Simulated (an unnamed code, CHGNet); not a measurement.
How the equilibrium lattice constant a of α-phase Li3N moves with the method

No measured value is used here.

| level (code) | value (Å) |
|---|---|
| CHGNet-r²SCAN | 3.626 |
| LDA (unnamed code) | (withheld) |
| PBE (unnamed code) | (withheld) |
| PBEsol (unnamed code) | 3.607 |
| PBE-D4 (unnamed code) | 3.609 |
| rVV10 (unnamed code) | 3.629 |
| r²SCAN (unnamed code) | 3.610 |
| r²SCAN-D4 (unnamed code) | 3.601 |
| r²SCAN+rVV10 (unnamed code) | (withheld) |
| HSE06 (unnamed code) | 3.595 |
| Hartree–Fock (unnamed code) | 3.607 |

Problem. What belongs in the gaps?

Solution. 
- LDA (unnamed code), value (Å): 3.543
- PBE (unnamed code), value (Å): 3.634
- r²SCAN+rVV10 (unnamed code), value (Å): 3.604

Cutoffs and k meshes differ between the levels. The unnamed code's density-functional and Hartree–Fock values are scalar-relativistic unless marked +SOC, with PAW data made under PBE.

Machine-learned potentials (CHGNet-r²SCAN) are trained on DFT data: a solid inside that data is no test of them.
